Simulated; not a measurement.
Unnamed-code run on PbBrF (P4mm, 6 atoms in the cell): self-consistent single point.

Method: PBEsol, default PAW files made with PBE (plane waves; the unnamed code).

The change in words: lattice scaled by 0.98; kpoints.mp_grid.grid: 6 6 4 → 15 15 9. Reference geometry:
```yaml
crystal:
  lattice:
    - [4.19761, 0.00000, 0.00000]
    - [0.00000, 4.19761, 0.00000]
    - [0.00000, 0.00000, 7.68533]
  atoms:
    - { symbol: Pb, position: [0.00000, 0.50000, 0.81591] }
    - { symbol: Pb, position: [0.50000, 0.00000, 0.19060] }
    - { symbol: Br, position: [0.50000, 0.00000, 0.65273] }
    - { symbol: Br, position: [0.00000, 0.50000, 0.34727] }
    - { symbol: F, position: [0.50000, 0.50000, 0.00000] }
    - { symbol: F, position: [0.00000, 0.00000, 0.00000] }
```

Reference input (self-consistent single point, DFT, PBEsol, plane waves, default PAW files made with PBE): basis.ecutwfc = 420 eV; kpoints.mp_grid.grid = 6 6 4; hamiltonian.xc = pbesol; hamiltonian.pseudopotentials = {kind: paw} (the program's default PAW files); scf.occupations.method = fermi_dirac; scf.occupations.width = 0.05 eV. This run's input differs from it in these lines:

Unnamed-code input:
```diff
@@ -3,5 +3,5 @@
   lattice:
-    - [4.197615, 0.000000, 0.000000]
-    - [0.000000, 4.197615, 0.000000]
-    - [0.000000, 0.000000, 7.685327]
+    - [4.113663, 0.000000, 0.000000]
+    - [0.000000, 4.113663, 0.000000]
+    - [0.000000, 0.000000, 7.531620]
   atoms:
@@ -16,3 +16,3 @@
 kpoints:
-  mp_grid: { grid: [6, 6, 4] }
+  mp_grid: { grid: [15, 15, 9] }
 hamiltonian:
```

The program printed (abridged):

```
SCF iter   1: F=—  HF=-30587.990769 eV  |F-HF|=—  |Δ(HF+E_count)|=         —  Δρ=9.88e-3  dr2=9.15e-2  ethr=1.77e-3  ⟨swp⟩=7.8  Hψ=28154  notcnv=0
all-band conjugate gradients solve this SCF's bands
preconditioner: auto → Resta (q_TF=auto, 2.379 Å⁻¹)
SCF iter   2: F=—  HF=-30587.969789 eV  |F-HF|=—  |Δ(HF+E_count)|=   2.10e-2  Δρ=3.58e-3  dr2=1.28e-2  ethr=1.63e-4  ⟨swp⟩=2.0  Hψ=13385  notcnv=0  defer=296
   [... lines left out ...]
SCF iter   4: F=—  HF=-30587.967378 eV  |F-HF|=—  |Δ(HF+E_count)|=   1.06e-4  Δρ=3.76e-4  dr2=1.41e-4  ethr=3.08e-6  ⟨swp⟩=2.9  Hψ=11842  notcnv=0  defer=296
SCF iter   5: F=—  HF=-30587.967427 eV  |F-HF|=—  |Δ(HF+E_count)|=   4.89e-5  Δρ=9.70e-5  dr2=9.73e-6  ethr=2.51e-7  ⟨swp⟩=2.0  Hψ=8363  notcnv=0  defer=296
SCF iter   6: F=—  HF=-30587.967331 eV  |F-HF|=—  |Δ(HF+E_count)|=   9.65e-5  Δρ=2.72e-5  dr2=5.30e-7  ethr=1.74e-8  ⟨swp⟩=2.9  Hψ=12343  notcnv=0  defer=296
SCF iter   7: F=-30587.967331 eV  HF=-30587.967331 eV  |F-HF|=5.09e-8  |Δ(HF+E_count)|=   1.81e-7  Δρ=9.25e-6  dr2=6.86e-8  ethr=1.79e-10  ⟨swp⟩=10.7  Hψ=32903  notcnv=0
SCF 1 converged in 7 iterations: F = -30587.967331 eV  dr2 = 6.86e-8
Free energy (F): -30587.967331 eV
Internal energy: -30587.967331 eV  (E = F + TS)
E sigma→0 (E₀):  -30587.967331 eV
Fermi energy:    7.728611 eV
--- Forces (eV/Å), atoms counted from 1 ---
  atom   1  Pb    -0.00000000    -0.00000000    -0.52059301
  atom   2  Pb     0.00000000     0.00000000     0.38296890
  atom   3  Br    -0.00000000    -0.00000000    -0.10830321
  atom   4  Br     0.00000000     0.00000000     0.09560209
  atom   5  F      0.00000000     0.00000000     0.07516255
  atom   6  F      0.00000000     0.00000000     0.07516255
--- Stress (GPa, compression-positive) ---
        2.026612      -0.000000       0.000000
       -0.000000       2.026612      -0.000000
        0.000000      -0.000000       2.095933
  P = ⅓ Tr σ = 2.0497 GPa (20.497 kbar)
  The stress holds the Pulay correction. Without it, at fixed plane waves, as pw.x and ABINIT print it: P = 1.8317 GPa
```

The run converged in 7 iterations. Against the reference run the free energy goes up by 1.3 meV/atom, the pressure goes from -1.52 to 2.05 GPa, the largest force goes from 0.192 to 0.521 eV/Å and the gap on the mesh goes from 2.389 to 2.371 eV.

The starting cell comes from a database of computed structures (which also holds hypothetical and non-ambient phases and stackings), without a prior relaxation at this level. Its lattice was rescaled by up to half a per cent. One atom was moved a little off its site on purpose. For this run, on top of that: lattice scaled by 0.98. Spin-orbit coupling is off. The unnamed code's pressure includes its estimate of the finite-basis (Pulay) stress.

Cost on one core of a shared machine: roughly 70 s.
